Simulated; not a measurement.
Take SnS$_{2}$ in the CdI2 type structure (space group P-3m1, No. 164; a = 3.669 Å, c = 5.806 Å; layered, stacked along the Cartesian z axis) as the base. Axes: x lies along a and z along c of the hexagonal cell.

Level of theory: PBE-D3(BJ), PAW, cutoff 420 eV, without spin-orbit coupling.

It is then changed as follows: uniaxial stress, 2 GPa tension along x, with the cell and atoms free to relax against it.

Task: Estimate the effect on the secant Young's modulus along x and mean lateral Poisson ratio.

Result: The secant Young's modulus along x amounts to 110 GPa; the mean lateral Poisson ratio is 0.29.

Load acts through the strain it causes; cell and atoms are relaxed under it. Beyond what the load breaks, stability against distortions was not tested.
